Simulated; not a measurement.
## A computed series for SnS2: response to strain

Consider SnS2 in the CdI2 type structure (space group P-3m1, No. 164; layered, stacked along the Cartesian z axis).

```
CELL_PARAMETERS angstrom
      3.66087     0.00000     0.00000
     -1.83044     3.17041     0.00000
      0.00000     0.00000     5.96417
ATOMIC_POSITIONS crystal
  Sn 0.00000 0.00000 0.00000
  S  0.33333 0.66667 0.24555
  S  0.66667 0.33333 0.75445
```

Cartesian axes are those of the cell as printed.

Strains are applied to the cell and any free atomic positions relax; under biaxial strain the out-of-plane vector relaxes too.

Calculations: r2SCAN+rVV10, no spin-orbit coupling.

**Question.** Only one of these has a direct gap. Which?
(A) biaxial strain +4.81 %, plane normal [001], relaxed out of plane
(B) uniaxial strain ε_yy = −1.62 %
(C) biaxial strain −3.86 %, plane normal [001], relaxed out of plane
(D) uniaxial strain ε_zz = +3.14 %

**Answer.** A, biaxial strain +4.81 %, plane normal [001], relaxed out of plane. Computed: biaxial strain +4.81 %, plane normal [001], relaxed out of plane: direct at Γ; uniaxial strain ε_yy = −1.62 %: indirect, Γ–C (27 % along) → k = (0, -1/2, 1/3) in the run's primitive reciprocal basis; biaxial strain −3.86 %, plane normal [001], relaxed out of plane: indirect, k = (0, 0.100, 0.167) in the run's primitive reciprocal basis → L–M (17 % along); uniaxial strain ε_zz = +3.14 %: indirect, k = (0, 0.200, -0.167) in the run's primitive reciprocal basis → L–M (33 % along)

Stability against distortions was not tested. Labels are those of the standard path for the cell's own space group.
